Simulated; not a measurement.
An input (Kohn–Sham DFT with the r2SCAN functional, run with PAW and 500 eV plane waves, scalar-relativistic without spin-orbit coupling):

Input:
```yaml
crystal:
  lattice:
    - [0, 4.3278093302, 4.3278093302]
    - [4.3278093302, 0, 4.3278093302]
    - [4.3278093302, 4.3278093302, 0]
  atoms:
    - { symbol: Pb, position: [-0.0021792039, 0.0039194092, -0.0032798623] }
    - { symbol: C, position: [-0.001630861, 0.0003254046, 0.5061917501] }
    - { symbol: C, position: [0.0007243524, 0.4973810258, -0.0060138351] }
    - { symbol: C, position: [0.0025442566, 0.5021223245, 0.5038817707] }
    - { symbol: C, position: [0.4975880817, -0.0041686534, -0.0003901078] }
    - { symbol: C, position: [0.4979850107, 0.0015554919, 0.5002345303] }
    - { symbol: C, position: [0.5038531428, 0.4980822174, 0.0012688725] }
    - { symbol: C, position: [0.4997818217, 0.5021778671, 0.5007404542] }
    - { symbol: Ti, position: [0.2469120465, 0.2575583101, 0.2450608927] }
    - { symbol: Ti, position: [0.2489016275, 0.2500886907, 0.751183989] }
    - { symbol: Ti, position: [0.2473849105, 0.7477938425, 0.2536094876] }
    - { symbol: Ti, position: [0.2468801115, 0.751860869, 0.7515573725] }
    - { symbol: Ti, position: [0.7554844312, 0.2442436125, 0.2504200249] }
    - { symbol: Ti, position: [0.7432713097, 0.2532518064, 0.7537416685] }
    - { symbol: Ti, position: [0.7476282421, 0.7499774578, 0.2480152216] }
    - { symbol: Ti, position: [0.7470177542, 0.7517038724, 0.7549966967] }
basis: { ecutwfc: 500, ecutrho_ratio: 4, xc_grid: 4, fft_grid_basis: typed }
kpoints: { mp_grid: { grid: [7, 7, 7] } }
hamiltonian:
  xc: r2scan
  dispersion: none
  pseudopotentials: { kind: paw }
scf: { occupations: { method: fermi_dirac, width: 0.05 }, convergence: { dr2_threshold: 0.0000000016 } }
relax: { f_tol: 0.02, max_steps: 45 }
output: { forces: true, stress: true }
checkpoint: { write: state.ck, write_every: 1000 }
```

### Question
Which symmetry and how many k-points will the program report, and about how many plane waves at Γ?

### Answer
Space group P1 (ITA 1) with 1 operations, k-points 172 of 343, and 4111 plane waves at Γ.

### Question
And the final pressure?

### Answer
36.93 GPa (compression positive).

In so small a cell the defect repeats every few ångströms: this is an ordered compound, not a dilute defect. All final runs are without spin polarisation. The cell was made from TiC in the rock salt structure (space group Fm-3m, No. 225) by this change: Pb on a C site. The defect cell is not spin-polarised.
